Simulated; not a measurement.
A geometry from early in the relaxation of the (111)B surface of 3C silicon carbide, C-terminated, F on every top atom (bottom of the slab: 1 H on 1 bottom site).

```xyz
10
Lattice="3.0971 0.0000 0.0000 -1.5486 2.6822 0.0000 0.0000 0.0000 27.5000" Properties=species:S:1:pos:R:3 pbc="T T T"
Si     1.5486     0.8941     9.7157
C      0.0000     1.7881    10.3479
Si     0.0000     1.7881    12.2430
C      0.0000     0.0000    12.8747
Si     0.0000     0.0000    14.7708
C      1.5486     0.8941    15.4008
Si     1.5486     0.8941    17.2982
C      0.0000     1.7881    17.9548
H      1.5486     0.8941     8.2219
F      0.0000     1.7881    19.3313
```

Slab: 10 atoms, 11.0 Å thick at the start with caps and adatoms (thin: gaps and levels are the slab's own); k 10x10x1, smearing 0.025 eV, dipole-corrected; one frame; held to the start's symmetry, so lower structures may exist; no spin, no spin-orbit, no U.

Task: Which of the free atoms feel forces over three tenths of the largest in PBE, and what are they? Held atoms (counted from 1): 1, 2.

Result: 

| atom | Fx (eV/Å) | Fy | Fz |
|---|---|---|---|
| C8 | 0.00 | 0.00 | -1.57 |
| F10 | 0.00 | 0.00 | 1.25 |
